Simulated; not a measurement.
Start from Ba in the bcc (W type) structure (space group Im-3m, No. 229; a = 5.024 Å; relaxed with 0.1 eV smearing). Axes: x, y, z lie along the cube axes.

The values are results of PBE (plane waves to 420 eV, PAW, no spin-orbit coupling), not measurements.

Perturbation: uniaxial strain ε_zz = −2.00 %, all other strain components held at zero, atoms relaxed at fixed cell.

Problem. What does the calculation give for the stress and energy relative to the base after the change?

Solution. The stress (xx, yy, zz, yz, xz, xy; compression positive) is (0.1, 0.1, 0.2, 0.0, 0.0, 0.0) GPa; the energy increases by 1.0 meV/atom.

Whether these cells are dynamically stable was not tested.

The program is a code for electronic structure.
